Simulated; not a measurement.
Base system: SrTe in the rock salt structure (space group Fm-3m, No. 225).

```yaml
crystal:
  lattice:
    - [0.00000, 3.35951, 3.35951]
    - [3.35951, 0.00000, 3.35951]
    - [3.35951, 3.35951, 0.00000]
  atoms:
    - { symbol: Sr, position: [0.00000, 0.00000, 0.00000] }
    - { symbol: Te, position: [0.50000, 0.50000, 0.50000] }
```

Cartesian axes are those of the cell as printed.

Level of theory: PBE, without spin-orbit coupling.

Before the change:

| Property | Value |
|---|---|
| Smallest direct gap | 2.50 eV |
| Pressure | -0.1 kbar |
| Valence-band top at Γ | 0.00, 0.00, 0.00 eV |

Modification: uniaxial strain ε_zz = −1.50 %, all other strain components held at zero; the atoms relax in the strained cell.

Q: What does the calculation give for the smallest direct gap after the change?

A: The smallest direct gap shrinks by 0.05 eV (2.50 eV → 2.45 eV).

Q: Predict the new pressure.

A: The pressure (mean of the normal stresses, compression positive) increases by 5.3 kbar, from -0.1 kbar to 5.2 kbar.

Q: What does the calculation give for the energy relative to the base after the change?

A: The energy increases by 2.1 meV/atom.

Q: What happens to the valence-band top at Γ?

A: The valence-band top at Γ (three highest levels, from the VBM) changes from 0.00, 0.00, 0.00 eV to 0.00, -0.02, -0.02 eV.

With Te present, leaving out spin-orbit coupling can change the band edges. No phonon test of stability was made.
